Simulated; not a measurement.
**Thickness series in NiSi2**

Base system: NiSi₂ (space group Fm-3m, No. 225; non-magnetic).

```
CELL_PARAMETERS angstrom
      0.00000     2.72225     2.72225
      2.72225     0.00000     2.72225
      2.72225     2.72225     0.00000
ATOMIC_POSITIONS crystal
  Ni 0.00000 0.00000 0.00000
  Si 0.25000 0.25000 0.25000
  Si 0.75000 0.75000 0.75000
```

Cartesian axes are those of the cell as printed.

Free-standing slabs (3 atom(s) a layer) normal to [111] with 15 Å of vacuum; in-plane cell held at bulk.

Levels (PAW): PBE (420 eV, without spin-orbit coupling); r2SCAN (500 eV, scalar-relativistic without spin-orbit coupling).

The base cell above is that of PBE; each level relaxes its own structures.

```csv
case,"shortest interatomic distance, PBE","shortest interatomic distance, r2SCAN"
1 layer,2.292 Å,2.264 Å
2 layers,2.326 Å,(withheld)
3 layers,2.317 Å,(withheld)
4 layers,2.315 Å,2.281 Å
5 layers,2.320 Å,(withheld)
6 layers,2.313 Å,2.280 Å
```

Problem. What belongs in the blanks?

Solution. 
- 2 layers, shortest interatomic distance, r2SCAN: 2.302 Å
- 3 layers, shortest interatomic distance, r2SCAN: 2.289 Å
- 5 layers, shortest interatomic distance, r2SCAN: 2.283 Å

PBE lies above r2SCAN in every row, by 0.024 Å to 0.037 Å. They disagree on the order of 5 layers and 3 layers.

No phonon test of stability was made. Starting moments died away, wholly or in part, for the base; another magnetic solution may exist. The final runs are not spin-polarised.
